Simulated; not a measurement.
Consider a (001) superlattice of 5 unit cells of SrTiO3 and 3 of KTaO3 (both in the cubic perovskite type), in-plane lattice that of SrTiO3; the cell holds Sr5O24Ti5K3Ta3 (untilted, as the cell's symmetry holds it, where a distortion can lie lower).

The numbers are results of PBE (plane waves to 420 eV, PAW), not measurements. Spin–orbit coupling is left out; the runs are not spin-polarised. Its k-point mesh 9×9×1, Fermi–Dirac width 0.05 eV.

**Question.** Predict its period.

**Answer.** 
- period = 32.11 Å
- in-plane lattice vector = 3.936 Å
- strain of bulk KTaO3 held on this lattice, in plane and along the normal = -2.19 %, then +0.83 %
